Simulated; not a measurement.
## Response to strain in Zr3N4

Base system: Zr3N4 (space group I-43d, No. 220; a = 6.783 Å). Axes: x, y, z lie along the cube axes.

Strains are applied to the cell and any free atomic positions relax; under biaxial strain the out-of-plane vector relaxes too; under stress the whole cell relaxes.

All numbers come from plane-wave PAW DFT at the PBE level (unnamed code 420 eV), no SOC.

Notes on the quantities. energy relative to the base: free energy F.

```tsv
variant	energy relative to the base	electron mass	band gap
base	0 meV/atom	–	0.70 eV
biaxial strain −4.66 %, plane normal [001], relaxed out of plane	+76 meV/atom	0.36 mₑ out of plane, 0.34 mₑ in plane (at Γ)	0.59 eV
biaxial strain +2.61 %, plane normal [001], relaxed out of plane	+15 meV/atom	0.40 mₑ (at Γ)	0.61 eV
uniaxial strain ε_xx = +0.78 %	+0.7 meV/atom	0.35 mₑ along x, 0.42 mₑ across (at Γ)	0.66 eV
uniaxial stress, 0.5 GPa compression along x	0.0 meV/atom	–	0.69 eV
```

Masses are band curvatures over ±0.01 Å⁻¹ around the edge. Stability under load was not tested beyond the relaxation.
